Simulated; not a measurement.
**Pressure series in FeS2**

Take FeS2 (space group Pnnm, No. 58; a = 4.431 Å, b = 5.401 Å, c = 3.379 Å; non-magnetic) as the base.

Cell and atoms are relaxed at each pressure.

Method: r2SCAN (PAW; 500 eV plane waves; without spin-orbit coupling).

Notes on the quantities. enthalpy: H = E + PV relative to the base's energy.

```tsv
change	band gap	enthalpy	shortest interatomic distance	density
base	1.35 eV	–	4.189 bohr	4.93 g/cm³
pressure −2 GPa	1.33 eV	-0.17 eV/atom	4.206 bohr	4.86 g/cm³
pressure −1 GPa	1.34 eV	-0.08 eV/atom	4.197 bohr	4.90 g/cm³
pressure 0.3 GPa	1.36 eV	+0.03 eV/atom	4.186 bohr	4.94 g/cm³
pressure 0.7 GPa	1.36 eV	+0.06 eV/atom	4.183 bohr	4.95 g/cm³
pressure 1.5 GPa	1.37 eV	+0.13 eV/atom	4.176 bohr	4.97 g/cm³
pressure 3 GPa	1.38 eV	+0.25 eV/atom	4.164 bohr	5.02 g/cm³
pressure 5 GPa	1.40 eV	+0.41 eV/atom	4.149 bohr	5.08 g/cm³
pressure 7.5 GPa	1.41 eV	+0.62 eV/atom	4.130 bohr	5.15 g/cm³
pressure 10 GPa	1.42 eV	+0.82 eV/atom	4.113 bohr	5.21 g/cm³
```

Load acts through the strain it causes; cell and atoms are relaxed under it. Stability against distortions was not tested. No other phases were tried under pressure. Starting moments died away, wholly or in part, for the base; another magnetic solution may exist. The final runs are not spin-polarised.
